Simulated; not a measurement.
Data:

End structure of the (311) surface of fcc La in its 1x1 cell, outermost plane spacing 1.59 Å in the ideal cut:

```xyz
7
Lattice="3.7372 0.0000 0.0000 -1.8686 6.1974 0.0000 0.0000 0.0000 26.0000" Properties=species:S:1:pos:R:3 pbc="T T T"
La     1.8694     2.8788     8.4072
La     0.0004     5.6520     9.8941
La     0.0011     2.2644    11.3999
La     1.8686     5.0706    13.0000
La     1.8675     1.6794    14.6001
La    -0.0004     4.4893    16.1059
La    -0.0008     1.0650    17.5928
```

Slab: 7 atoms, 9.6 Å thick at the start (thin: gaps and levels are the slab's own); k 11x6x1, smearing 0.1 eV, dipole-corrected; single point; on the structure that PBE left under its start's symmetry; no spin, no spin-orbit, no U.

What work function of the top face does r2SCAN, at the PBE geometry give?

2.91 eV

Estimate the surface energy (mean of both faces) that r2SCAN, at the PBE geometry returns for this input.

53 meV/Å²
